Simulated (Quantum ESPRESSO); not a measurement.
Quantum ESPRESSO run on ZnS (P6_3mc, 20 atoms in the cell): self-consistent single point.

Computed with PBE, GBRV 1.5 ultrasoft (PBE) pseudopotentials (plane waves; Quantum ESPRESSO).

```
CELL_PARAMETERS angstrom
      3.73194     0.00000     0.00000
     -1.86597     3.23195     0.00000
      0.00000     0.00000    30.52578
ATOMIC_POSITIONS crystal
  Zn 0.66667 0.33333 0.20000
  Zn 0.33333 0.66667 0.70000
  Zn 0.00000 0.00000 0.80000
  Zn 0.00000 0.00000 0.30000
  Zn 0.66667 0.33333 0.90000
  Zn 0.33333 0.66667 0.40000
  Zn 0.33333 0.66667 0.10010
  Zn 0.66667 0.33333 0.60010
  Zn 0.00000 0.00000 0.00010
  Zn 0.00000 0.00000 0.50010
  S  0.66667 0.33333 0.27490
  S  0.33333 0.66667 0.77490
  S  0.00000 0.00000 0.07500
  S  0.00000 0.00000 0.57500
  S  0.66667 0.33333 0.67500
  S  0.33333 0.66667 0.17500
  S  0.00000 0.00000 0.87490
  S  0.00000 0.00000 0.37490
  S  0.33333 0.66667 0.47510
  S  0.66667 0.33333 0.97510
```

Reference input (self-consistent single point, DFT, PBE, plane waves, GBRV 1.5 ultrasoft (PBE) pseudopotentials): ecutwfc = 50 Ry; ecutrho = 250 Ry; occupations = fixed; potentials = {Zn: zn_pbe_v1.uspp.F.UPF, S: s_pbe_v1.4.uspp.F.UPF}; K_POINTS = automatic 4 4 1 0 0 0; nbnd = 136; conv_thr = 1e-10 Ry; mixing_beta = 0.4. This run's input differs from it in these lines:

```diff
@@ -14,4 +14,4 @@
    ntyp = 2
-   ecutwfc = 50
-   ecutrho = 250
+   ecutwfc = 45
+   ecutrho = 225
    occupations = 'fixed'
```

Output, abridged:

```
     Self-consistent Calculation

     iteration #  1     ecut=    45.00 Ry     beta= 0.40

     Threshold (ethr) on eigenvalues was too large:
     Diagonalizing with lowered threshold

     total energy              =   -4857.40755794 Ry
     estimated scf accuracy    <       1.07773474 Ry

     iteration #  2     ecut=    45.00 Ry     beta= 0.40

     total energy              =   -4857.61719157 Ry
     estimated scf accuracy    <       0.12243598 Ry

     iteration #  3     ecut=    45.00 Ry     beta= 0.40
     c_bands:  1 eigenvalues not converged

     total energy              =   -4857.62972287 Ry
     estimated scf accuracy    <       0.02043868 Ry

   [... 10 blocks of this kind left out ...]

     iteration # 14     ecut=    45.00 Ry     beta= 0.40

     total energy              =   -4857.63096388 Ry
     estimated scf accuracy    <          1.6E-10 Ry

     iteration # 15     ecut=    45.00 Ry     beta= 0.40
     End of self-consistent calculation

     highest occupied, lowest unoccupied level (ev):     7.7721   10.1891

!    total energy              =   -4857.63096388 Ry
     estimated scf accuracy    <          7.6E-11 Ry

     convergence has been achieved in  15 iterations

     Forces acting on atoms (cartesian axes, Ry/au):

     atom    1 type  1   force =     0.00000000    0.00000000    0.00060992
     atom    2 type  1   force =     0.00000000    0.00000000    0.00060992
     atom    3 type  1   force =     0.00000000    0.00000000    0.00015457
     atom    4 type  1   force =     0.00000000    0.00000000    0.00015457
     atom    5 type  1   force =     0.00000000   -0.00000000    0.00146714
     atom    6 type  1   force =    -0.00000000   -0.00000000    0.00146714
   [... lines left out ...]

     Total force =     0.004029     Total SCF correction =     0.000004

          total   stress  (Ry/bohr**3)                   (kbar)     P=       77.40
   0.00053918   0.00000000  -0.00000000           79.32        0.00       -0.00
   0.00000000   0.00053918  -0.00000000            0.00       79.32       -0.00
  -0.00000000  -0.00000000   0.00050003           -0.00       -0.00       73.56

   JOB DONE.
```

The run converged in 15 iterations. Against the reference run the free energy rises by 7.2 meV/atom, the pressure stays at 7.74 GPa, the largest force hardly changes (0.039 to 0.038 eV/Å) and the gap on the mesh moves little (2.418 to 2.417 eV). The full log also holds: “c_bands:  1 eigenvalues not converged”.

The starting cell comes from a database of computed structures (which also holds hypothetical and non-ambient phases and stackings), without a prior relaxation at this level. Its lattice was rescaled by a random factor within 2.5 % of one.

Cost on one core of a shared machine: roughly 4 min.
